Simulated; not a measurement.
A computed series for GeF4: element substitutions

Consider GeF$_{4}$ (space group I-43m, No. 217).

```
CELL_PARAMETERS angstrom
     -2.81534     2.81534     2.81534
      2.81534    -2.81534     2.81534
      2.81534     2.81534    -2.81534
ATOMIC_POSITIONS crystal
  Ge 0.00000 0.00000 0.00000
  F  0.00000 0.65125 0.00000
  F  0.34875 0.34875 0.34875
  F  0.65125 0.00000 0.00000
  F  0.00000 0.00000 0.65125
```

Each row replaces one element on all its sites; cell and atoms are relaxed.

Method: PBEsol, PAW, cutoff 420 eV, no spin-orbit coupling, no dispersion correction. These are crystals of separate tetrahedral molecules held together by weak forces, so the volumes are likely too large.

```tsv
case	volume per atom	band gap
base	17.85 Å³	5.68 eV
Ge → Fe	(withheld)	(withheld)
F → Cl	43.27 Å³	4.25 eV
Ge → Co	17.85 Å³	1.28 eV
```

Q: Some entries are withheld; estimate them.

A: 
- Ge → Fe, volume per atom: 16.37 Å³
- Ge → Fe, band gap: zero

All cells kept their cubic symmetry. In FeF4 this leaves the t2 levels of the d shell partly filled, hence the zero gap; a Jahn-Teller distortion, which was not tried, could open one. Whether these cells are dynamically stable was not tested. As relaxed here, FeF4, GeCl4 and CoF4 are hypothetical phases, not in the database extracts checked. No Hubbard U is applied and the magnetic state is the run's own (FeF4 ferromagnetic; CoF4 ferromagnetic); other magnetic orders, which need larger cells, were not tried and can change the gap. Where the two band edges lie in opposite spin channels, the gap is a spin-flip gap.
